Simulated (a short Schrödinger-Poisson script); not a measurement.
System: gated Al0.25Ga0.75N/GaN polarisation-induced gas, at 77 K.

| layer | material | thickness (nm) | Na (cm⁻³) |
|---|---|---|---|
| 1 | Al0.25Ga0.75N | 15 | - |
| 2 | GaN | 6000 | 2e15 |

Constants are typed, rounded textbook-type inputs, not results; the design itself was drawn at random and stands for no fabricated device. Al0.25Ga0.75N: permittivity 9.35, conduction-band edge (eV) 0.336, gap (eV) 3.91, electron mass (mₑ) 0.23, Nv at 300 K (cm⁻³) 4.6e19. GaN: permittivity 9.5, conduction-band edge (eV) 0, gap (eV) 3.43, Nv at 300 K (cm⁻³) 4.6e19.

Channel valleys (confinement mass, in-plane density-of-states mass, number): Γ 0.2, 0.2, 1. At the gate the conduction-band edge of layer 1 lies 1.37 eV − eVg above the Fermi level of the channel; the field vanishes at the back. Sheet of polarisation charge: +1.2e13 e/cm² at 15 nm from the gate. The barrier under the gate holds no holes. Gaps are held at their typed values at every temperature. Mesh 0.08 nm at interfaces.

Solved with a short Schrödinger-Poisson script written for these runs: 1D Poisson equation in equilibrium, electrons quantum, Hartree plus LDA exchange-correlation (BenDaniel-Duke, 40 states a valley, the channel's in-plane mass for all, wave functions free to enter the barrier), parabolic valleys, classical holes, full ionisation, no traps, pinning or gate leakage.

List the lowest subbands of each valley and their electrons at Vg = 0.5 V.


```tsv
valley	subband	energy from the Fermi level (meV)	electrons (cm⁻²)	share (%)
Γ	0	-103.6	8.65e12	96.4
Γ	1	1.6	3.22e11	3.6
Γ	2	39.1	1.53e9	0.0
```

All electrons: 8.98e12 cm⁻².
